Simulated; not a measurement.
Carrier properties of CuI under load (space group P6_3mc)

Consider the following.

```xyz
4
Lattice="4.1323 0.0000 0.0000 -2.0662 3.5787 0.0000 0.0000 0.0000 6.8235" Properties=species:S:1:pos:R:3 pbc="T T T"
Cu     2.0662     1.1929     5.9593
Cu     0.0000     2.3858     2.5476
I      2.0662     1.1929     3.4230
I      0.0000     2.3858     0.0113
```

All values below come from PBEsol with spin-orbit coupling, rigid bands (plane waves, PAW). Condition of this run: hydrostatic pressure 2 GPa (the target of the relaxation). Geometry: cell and atoms relaxed with PBEsol, then loaded as said.

```yaml
band_gap: 1.15 eV
electron conductivity mass (300 K, dilute): 0.162 (x), 0.162 (y), 0.138 (z) mₑ
hole conductivity mass (300 K, dilute): 0.58 (x), 0.58 (y), 1.12 (z) mₑ
effective density of states N_c (300 K): 1.5e18 cm⁻³
effective density of states N_v (300 K): 1.3e19 cm⁻³
density_of_states_mass_electrons: 0.151 mₑ
density_of_states_mass_holes: 0.64 mₑ
Seebeck coefficient, n-type 1e19 cm⁻³, 300 K: -92 μV/K
Seebeck coefficient, p-type 1e19 cm⁻³, 300 K: 271 μV/K
best p-type power factor at 300 K for τ = 10 fs (best axis; densities from 1e16 to 1e21 cm⁻³ tried, whether or not they can be reached): 6.1 μW/(cm·K²) at 1e20 cm⁻³
```

Rigid bands; masses and Seebeck coefficients take one relaxation time τ for all states and one kind of carrier; polarons and phonon drag are left out.
